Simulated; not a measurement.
## Response to strain in Al2Au

The parent structure is Al2Au (space group Fm-3m, No. 225; a = 6.0032 Å; relaxed with 0.1 eV smearing). Axes: x, y, z lie along the cube axes.

Strains are applied to the cell and any free atomic positions relax; under biaxial strain the out-of-plane vector relaxes too.

Method: PBEsol (PAW; 420 eV plane waves; spin-orbit coupling left out).

Candidates:
(a) biaxial strain +1.50 %, plane normal [001], relaxed out of plane
(b) biaxial strain −2.50 %, plane normal [001], relaxed out of plane
(c) biaxial strain +2.00 %, plane normal [001], relaxed out of plane
(d) biaxial strain +3.00 %, plane normal [001], relaxed out of plane
(e) biaxial strain −1.50 %, plane normal [001], relaxed out of plane

Task: Order them by out-of-plane strain, highest first.

Result: (b) biaxial strain −2.50 %, plane normal [001], relaxed out of plane (+3.40 %), (e) biaxial strain −1.50 %, plane normal [001], relaxed out of plane (+1.97 %), (a) biaxial strain +1.50 %, plane normal [001], relaxed out of plane (-1.76 %), (c) biaxial strain +2.00 %, plane normal [001], relaxed out of plane (-2.30 %), (d) biaxial strain +3.00 %, plane normal [001], relaxed out of plane (-3.32 %)

No phonon test of stability was made.
